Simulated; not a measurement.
Migration barriers of interstitials in oxides: PBE bands (plane waves to 420 eV, PAW, climbing-image NEB) beside r2SCAN single points (500 eV) at the PBE geometries. Forward barriers of single hops from the lowest site run, static nuclei, no finite-size correction. The rows are a random draw from the bands that converged and passed our checks of state and shape. Saddle orders were checked for a part of the study's bands only and are not shown. Charge states are imposed. Spin-orbit coupling is left out.

| Defect | Route | Hop (Å), direction in the unit cell | End over start, densest mesh run (eV) | Cell and PBE mesh | r2SCAN k-points | PBE (eV) |
|---|---|---|---|---|---|---|
| interstitial Li in rock-salt CaO, charge +1 | Li moves farthest | 2.42 along (0.00, 0.00, -0.50) | 0.00 | 64 sites, Γ | same mesh | 1.04 |
| interstitial Hf in monoclinic HfO2, charge +4 | Hf moves farthest | 1.46 along (0.26, -0.08, 0.11) | 0.00 | 96 sites, Γ | same mesh | 0.54 |
| interstitial Na in polar orthorhombic HfO2, charge +1 | Na moves farthest | 3.12 along (-0.34, 0.00, 0.50) | 0.00 | 96 sites, Γ | same mesh | 1.49 |
| interstitial Na in corundum, charge +1 | Na moves farthest | 3.53 along (-0.33, 0.33, -0.17) | 0.00 | 120 sites, Γ | same mesh | 4.36 |
| interstitial Mg in bixbyite In2O3, charge +2 | Mg moves farthest | 2.11 along (0.13, -0.12, 0.10) | -0.02 | 80 sites, one k-point at (0.250, 0.250, 0.250) | same mesh | 0.79 |
| interstitial Li in anatase TiO2, charge +1 | Li moves farthest | 3.08 along (0.00, -0.50, 0.25) | 0.00 | 108 sites, Γ | same mesh | 0.55 |
| interstitial Na in anatase TiO2, charge +1 | Na moves farthest | 2.25 along (-0.50, 0.00, -0.12) | 0.00 | 108 sites, Γ | same mesh | 0.46 |
| interstitial Al in tetragonal SrTiO3, charge +3 | Al moves farthest | 1.09 along (-0.16, 0.10, -0.03) | 0.18 | 80 sites, one k-point at (0.250, 0.250, 0.250) | same mesh | 1.03 |

### Question
What does r2SCAN give for each row, and how does it differ from PBE over these rows?

### Answer
In the order of the rows: 1.11, 0.62, 1.47, 4.40, 0.88, 0.59, 0.46, 0.99 eV. Against PBE it lies higher in 5 of 8 rows and lower in 1 (differences over 0.03 eV). The mean difference is +0.03 eV (median +0.04) and the mean size 0.05 eV; the largest, +0.09 eV, is in row 5.
